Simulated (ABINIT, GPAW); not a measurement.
A GPAW input for a self-consistent single point of Cs2O (R-3m, 3 atoms in the cell) (DFT PBEsol, plane waves, GPAW PAW datasets PBEsol (made by gpaw-setup)):

```python
from ase import Atoms
from ase.units import GPa
from gpaw import GPAW, PW

atoms = Atoms(['Cs', 'Cs', 'O'],
              cell=[[2.098965, 1.211838, 6.697997],
                    [-2.098965, 1.211838, 6.697997],
                    [0.000000, -2.423676, 6.697997]],
              scaled_positions=[[0.257880, 0.257880, 0.257880],
                                [0.742120, 0.742120, 0.742120],
                                [0.000000, 0.000000, 0.000000]],
              pbc=True)

calc = GPAW(mode=PW(950),
            xc='PBEsol',
            kpts={'size': (8, 8, 8), 'gamma': True},
            occupations={'name': 'fixed-uniform'},
            nbands=-8,
            convergence={'density': 1e-05, 'energy': 1e-05, 'bands': -6},
            symmetry={'symmorphic': False, 'tolerance': 0.0005},
            maxiter=120,
            txt='-')

atoms.calc = calc

energy = atoms.get_potential_energy()
print('Energy (eV):', round(energy, 6))
forces = atoms.get_forces()
print('Forces (eV/Ang):')
print(forces.round(5))
stress = atoms.get_stress()
print('Stress (GPa, Voigt):', (stress / GPa).round(4))
```

Task: Write the same calculation as an input for ABINIT.

Result: This is the input that was run; spellings and numerical settings could be chosen otherwise.

```
# Cs2O, PseudoDojo nc-sr-04 PBEsol standard
pp_dirpath "./"
pseudos "Cs.upf, O.upf"
acell 3*1.0 Angstrom
rprim
         2.0989649933    1.2118380039    6.6979970000
        -2.0989649933    1.2118380039    6.6979970000
        -0.0000000000   -2.4236760078    6.6979970000
natom 3
ntypat 2
znucl 55 8
typat 1 1 2
xred
         0.2578800000    0.2578800000    0.2578800000
         0.7421200000    0.7421200000    0.7421200000
         0.0000000000    0.0000000000    0.0000000000
ecut 1143 eV
ixc -116133
occopt 1
nband 14
kptopt 1
ngkpt 8 8 8
nshiftk 1
shiftk 0 0 0
nstep 50
tolvrs 1.0e-10
diemac 9
prtwf 0
prtden 0
prtvol 1
enunit 2
```

Basis settings and potentials, where a program has them, do not carry over. This input uses DFT, PBEsol, plane waves, norm-conserving pseudopotentials (PseudoDojo nc-sr-04 PBEsol standard).

The starting cell comes from a database of computed structures (which also holds hypothetical and non-ambient phases and stackings), without a prior relaxation at this level.
